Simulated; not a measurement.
Defect migration in SnPd3 (Pm-3m): Sn vacancy, neutral cell. The step: Pd moves across to the other sublattice, leaving an antisite beside a new vacancy; the atom moves 2.79 Å along (0.00, 0.49, -0.49) of the unit cell; from a vacant Sn site with 12 nearest neighbours to a vacant Pd site with 12 nearest neighbours, Pd on the Sn site 2.86 Å away; the moving atom starts with neighbours 4 Pd at 2.85, 4 Pd at 2.86; 3 Sn at 2.86 Å and ends with 5 Pd at 2.83, Pd at 2.84, 4 Pd at 2.87, Pd at 2.94 Å. DFT values are from the program (plane-wave PAW, 420 eV unless said) in a cell of 32 host sites, spin-restricted, static, with no finite-size correction. Forms of the defect that were not tried may lie lower. For the PBE band: the saddle point's order was not checked, and it lies on a symmetry element of the cell, where a band can be held.

```
Level                                                                           Forward barrier (eV)  Cost of the band or of the saddle's single point
------------------------------------------------------------------------------  --------------------  ------------------------------------------------
CHGNet universal potential (has no charge state), its own band                                  0.43                                                 -
PBE, a 2×2×2 k-point mesh shifted by half a step, band relaxed                                  0.70            about 40 core-minutes (a rough figure)
PBE, a 4×4×4 k-point mesh shifted by half a step, same geometries                               0.76                           roughly 13 core-minutes
r2SCAN at 500 eV, a 2×2×2 k-point mesh shifted by half a step, same geometries                     ?                       very roughly 5 core-minutes
```

### Question
Fill in the missing entries.

### Answer

- r2SCAN at 500 eV, a 2×2×2 k-point mesh shifted by half a step, same geometries, Forward barrier (eV): 0.61

The program is an electronic-structure code.
